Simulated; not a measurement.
## (Li,Ag)NbO3: AgLiNb2O6

A 20-atom cell of (Li,Ag)NbO3 started in the LiNbO3 type structure, site fractions Li 0.500, Ag 0.500, short-range order -1.00 in the first shell of the mixed sites (0 is random, a negative value favours unlike neighbours), space group R3 at the end, an ordered arrangement that its symmetry holds.

Values marked by level come from PBE (plane waves to 420 eV, PAW); HSE06 (plane waves to 420 eV, PAW). Geometries and values that name no level are of the first. Spin–orbit coupling is left out; the runs are not spin-polarised; PBE gaps are too small against experiment. Its k-point mesh 4×4×3, Fermi–Dirac width 0.01 eV. HSE06 ran on meshes of its own (3×3×2); its edges and gaps are taken over the mesh and over extra points off it, mostly where PBE has its edges.

| Item | Value |
|---|---|
| volume per atom | 12.01 Å³ |
| Nb–O bonds | 2.032 Å on average, from 1.884 to 2.187 (24) |
| Ag–Nb bonds | 3.394 Å on average, from 3.346 to 3.532 (16) |
| Li–Nb bonds | 3.322 Å on average, from 3.029 to 3.555 (14) |
| Li–O bonds | 2.233 Å on average, from 2.180 to 2.286 (12) |
| PBE gap over the mesh and listed points off it | 2.31 eV |
| HSE06 gap (3×3×2 mesh) | 3.71 eV |

```
CELL_PARAMETERS angstrom
      2.71304    -4.69920    -0.00011
      2.71304     1.56651     4.70885
     -5.42614    -3.13272     4.70878
ATOMIC_POSITIONS crystal
  Ag 0.99999 0.50360 0.75180
  Ag 0.49999 0.00360 0.25180
  Li 0.00003 0.41992 0.20996
  Li 0.50003 0.91992 0.70996
  Nb 0.00001 0.99107 0.99555
  Nb 0.50001 0.49107 0.49555
  Nb 0.00002 0.00354 0.50177
  Nb 0.50002 0.50354 0.00177
  O  0.69660 0.22965 0.56768
  O  0.19660 0.72965 0.06768
  O  0.19883 0.33421 0.46314
  O  0.69883 0.83421 0.96314
  O  0.10454 0.03082 0.76652
  O  0.60454 0.53082 0.26652
  O  0.77873 0.75215 0.55725
  O  0.27873 0.25215 0.05725
  O  0.29181 0.82269 0.48670
  O  0.79181 0.32269 0.98670
  O  0.92945 0.04395 0.26544
  O  0.42945 0.54395 0.76544
```
